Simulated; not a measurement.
HgS: strain along the normal

HgS (zinc blende, F-43m, 24.540 Å³/atom at rest) under an equal strain ε in the (001) plane with the normal axis free, as in a coherent film. LDA in a plane-wave DFT program (PAW, default set), 420 eV, 10×10×10 Γ-centred mesh, Fermi-Dirac smearing 0.05 eV; ions are relaxed within the symmetry of each cell.

Here s stands for strain and y for normal strain.

```
strain (%)  normal strain (%)
----------  -----------------
-3.00                       ?
-1.50                    2.33
-1.00                    1.56
-0.50                    0.78
0.00                     0.00
0.50                    -0.79
1.00                    -1.59
1.50                    -2.40
```

Q: Using a straight line, estimate the missing y at s = -3.00 from the other rows, showing the fit.

A: Means: s 0, y -0.016. About the means, the sum of products is -11.030 and the sum of squares of s is 7.0000; the slope is their ratio. Least squares gives y = -0.016 - 1.5757·s. Residuals (row less fit): -0.018, 0.000, 0.008, 0.016, 0.014, 0.002, -0.020; standard error 0.016 (degrees of freedom: 5). The slope, -1.58 ± 0.01, is the elastic response of the normal axis, −2C12/C11 for this plane. At the withheld row, y = -0.016 - 1.5757 × (-3.0) = 4.711%. The calculation gives 4.61%, 0.101% below the prediction (1.4 % of the range of y in the table). The row lies outside the fitted rows, so this is an extrapolation. From the scatter of the fitted rows alone, a prediction at this place has a standard error of 0.025%, so the miss is 4.0 times that.

One order more, fitted to all 13 runs of the series, follows each within 0.01, so the miss is the next term of a smooth law. This level leaves no gap over 0.05 eV at strain -3.00, -1.50, -1.00, -0.50, 0.00, 0.50, 1.00, 1.50, where the mesh may be coarse. HgS is here metacinnabar; cinnabar is the stable form. Rows are the converged runs of the series near zero and its far end; series whose fitted rows scatter by over a few per cent of the range, as at a crossing or softening among them, aren't shown in this form. Most that stay on the fit to the last digits aren't either.
